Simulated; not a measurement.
The parent structure is ZrSe2 in the CdI2 type structure (space group P-3m1, No. 164; a = 3.6598 Å, c = 5.8412 Å; layered, stacked along the Cartesian z axis; relaxed with 0.1 eV smearing). Axes: x lies along a and z along c of the hexagonal cell.

Method: PBEsol-D3(BJ)/PAW, scalar-relativistic without spin-orbit coupling. This level overbinds ZrSe2: the relaxed cell is clearly smaller than the measured one, and its bands overlap, whereas real ZrSe2 is a semiconductor. The stiffness below belongs to this compact, metallic cell and is likely too high along z for the real crystal.

It is then changed as follows: the cell is compressed by 2.00 % along z with no lateral relaxation; the atoms relax in the strained cell.

**Question.** Predict the stress tensor and what it implies for the stiffness.

**Answer.** Stress of the strained cell less that of the base (GPa, compression positive):
```
    0.4     0.0     0.0
    0.0     0.4     0.0
    0.0     0.0     1.9
```

Then −Δσ_ii/ε with ε = -0.0200 gives secant stiffness values (nonlinear terms included at this strain): C33 ≈ 96 GPa, C13 ≈ 21 GPa and C23 ≈ 21 GPa.

No phonon test of stability was made. All final runs are without spin polarisation.
